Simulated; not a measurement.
**(Al,Mg,Si)N: Al₆MgN₈Si**

A 32-atom cell of (Al,Mg,Si)N started in the wurtzite structure, site fractions Al 0.750, Mg 0.125, Si 0.125, short-range order -0.05 in the first shell of the mixed sites (0 is random, a negative value favours unlike neighbours), space group P1 at the end.

Values marked by level come from PBE (plane waves to 420 eV, PAW); HSE06 (plane waves to 420 eV, PAW). Geometries and values that name no level are of the first. Spin–orbit coupling is left out; PBE gaps are too small against experiment. Its k-point mesh 4×4×4, Fermi–Dirac width 0.01 eV. HSE06 ran on meshes of its own (3×3×3); its edges and gaps are taken over the mesh and over extra points off it, mostly where PBE has its edges.

| Quantity | Result |
|---|---|
| volume per atom | 10.72 Å³ |
| Al–N bonds | 1.909 Å on average, from 1.810 to 2.052 (48) |
| N–Si bonds | 1.789 Å on average, from 1.746 to 1.857 (8) |
| Mg–N bonds | 2.060 Å on average, from 2.000 to 2.121 (8) |
| PBE gap over the mesh and listed points off it | 3.69 eV |
| HSE06 gap (3×3×3 mesh) | 5.04 eV |

```
CELL_PARAMETERS angstrom
     -0.00448    -5.42885    -5.01921
     -0.00210     5.42708    -5.01730
      6.29860     0.00226     5.02236
ATOMIC_POSITIONS crystal
  Al 0.67168 0.33100 0.50431
  Si 0.28570 0.45662 0.24557
  Al 0.78944 0.96105 0.25155
  Si 0.41149 0.08155 0.00032
  Mg 0.54373 0.71116 0.75094
  Al 0.04310 0.20510 0.75129
  Al 0.16203 0.82635 0.49322
  Al 0.91952 0.58551 0.00348
  Al 0.21539 0.04665 0.25404
  Al 0.83291 0.17483 0.00299
  Al 0.33587 0.66640 0.99968
  Al 0.96152 0.79127 0.74837
  Al 0.08415 0.42075 0.50485
  Al 0.58163 0.91316 0.49207
  Al 0.70873 0.54220 0.24554
  Mg 0.46144 0.29444 0.75144
  N  0.47922 0.13303 0.48503
  N  0.11256 0.27773 0.25067
  N  0.60279 0.76542 0.24664
  N  0.23580 0.90414 0.00428
  N  0.33108 0.52153 0.75110
  N  0.84486 0.01472 0.75100
  N  0.96909 0.64006 0.49456
  N  0.74567 0.40411 0.01717
  N  0.49683 0.34498 0.23535
  N  0.15168 0.47192 0.01223
  N  0.63744 0.00842 0.02223
  N  0.26416 0.08074 0.76182
  N  0.37697 0.70817 0.46516
  N  0.89635 0.22257 0.50125
  N  0.01849 0.85984 0.24941
  N  0.78866 0.59456 0.75247
```
